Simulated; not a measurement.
Consider the energy of the planar defects of cell A: its excess over the perfect crystal divided by two times its cross-section, so a mean of the two. Reaction: 24 Mo (bcc) → cell A.

Cell A: a periodic cell of Mo (bcc, Im-3m) with two planar defects parallel to (211), composition Mo24, 12.2 Å² in cross-section and 31.1 Å long, its in-plane vectors held at the host's; spin state with PBE: run without spin, k-point mesh 17×10×2.
```
CELL_PARAMETERS angstrom
      2.73761     0.00000     0.00000
      0.00000     4.47035     0.03560
      0.00000    -0.24915    31.10034
ATOMIC_POSITIONS crystal
  Mo 0.47521 0.52542 0.00081
  Mo 0.17123 0.02543 0.04176
  Mo 0.83127 0.52539 0.08329
  Mo 0.50014 0.02541 0.12449
  Mo 0.16570 0.52538 0.16608
  Mo 0.83459 0.02537 0.20736
  Mo 0.49875 0.52537 0.24930
  Mo 0.16764 0.02536 0.29058
  Mo 0.83319 0.52533 0.33217
  Mo 0.50206 0.02535 0.37337
  Mo 0.16211 0.52531 0.41490
  Mo 0.85812 0.02532 0.45585
  Mo 0.97521 0.02532 0.95585
  Mo 0.67123 0.52531 0.91490
  Mo 0.33127 0.02535 0.87337
  Mo 0.00014 0.52533 0.83217
  Mo 0.66570 0.02536 0.79058
  Mo 0.33459 0.52537 0.74930
  Mo 0.99875 0.02537 0.70736
  Mo 0.66764 0.52538 0.66608
  Mo 0.33319 0.02541 0.62449
  Mo 0.00206 0.52539 0.58329
  Mo 0.66211 0.02543 0.54176
  Mo 0.35812 0.52542 0.50081
```

Reference: Mo (bcc, Im-3m), 1 atom in the cell, the relaxed perfect crystal repeated, atoms not moved again; spin state with PBE: run without spin, k-point mesh 17×10×35 on the run's own vectors.

Computed with an electronic-structure code (plane waves, PAW), its PAW set soft_1, cutoff 420 eV, 500 eV for r2SCAN. The structures are at rest with PBE, within the held lattices; other levels are single points on them. Neutral cells; Fermi-Dirac smearing of at most 0.10 eV in the solids, energies taken to zero width. The lattices are those relaxed with PBE, so at other levels the solids can be strained, which adds to the spread. Larger cells are relaxed from a start prepared with the learned potential CHGNet till forces fall under 0.03 eV/Å, which some starts already meet. A dispersion term (D3(BJ), or D4 for r2SCAN) was computed beside these levels and is taken off wherever the name lacks it. Space groups of crystals are read within 0.01 Å. Nuclei at rest; no vibrational terms. No structure search was made; lower ones may exist. Values are for these cell sizes. The meshes may leave some tens of mJ/m² unsettled. Cell A has symmetry Pnma within 0.02 Å and got no random move, so less symmetric positions, which may lie lower, weren't tried. Values are rounded to 10 mJ/m².

**Question.** Give the value at the level r2SCAN.

**Answer.** 680 mJ/m², for 24 Mo (bcc) → cell A.

**Question.** How does the value move with the functional?

**Answer.** 
| Level | value (mJ/m²) | less r2SCAN |
|---|---|---|
| PBE | 590 | -90 |

The levels shown span 90 mJ/m², from PBE (590) to r2SCAN (680).

The program is a code for electronic structure.
